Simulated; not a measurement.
## MoTe2, response to strain

Start from MoTe2 (space group P6_3/mmc, No. 194; a = 3.4966 Å, c = 13.6959 Å; layered, stacked along the Cartesian z axis). Axes: x lies along a and z along c of the hexagonal cell.

Strains are applied to the cell and any free atomic positions relax.

Method: PBE-D3(BJ)/PAW, no SOC.

Notes on the quantities. energy relative to the base: free energy F.

```csv
change,energy relative to the base,smallest direct gap,gap character
base,0 meV/atom,1.03 eV,–
uniaxial strain ε_xx = +0.60 %,+0.4 meV/atom,1.05 eV,"indirect, Γ → Σ₀–Γ (44 % along)"
uniaxial strain ε_xx = +1.20 %,?,1.03 eV,"indirect, Γ → Σ₀–Γ (44 % along)"
uniaxial strain ε_xx = +1.80 %,+3.1 meV/atom,1.01 eV,"indirect, Γ → k = (0.182, 0.182, 0) in the run's primitive reciprocal basis"
uniaxial strain ε_xx = +2.40 %,+5.4 meV/atom,0.99 eV,"indirect, Γ → k = (0.182, 0.182, 0) in the run's primitive reciprocal basis"
uniaxial strain ε_xx = +3.00 %,+8.3 meV/atom,0.97 eV,"indirect, Γ → k = (0.182, 0.182, 0) in the run's primitive reciprocal basis"
```

Some entries are withheld; estimate them.


- uniaxial strain ε_xx = +1.20 %, energy relative to the base: +1.4 meV/atom

With Te present, leaving out spin-orbit coupling can change the band edges. Whether these cells are dynamically stable was not tested. The D3 term's C6 switches between coordination references near this geometry, which can add small steps to energies. k-point labels follow each cell's own Brillouin zone.
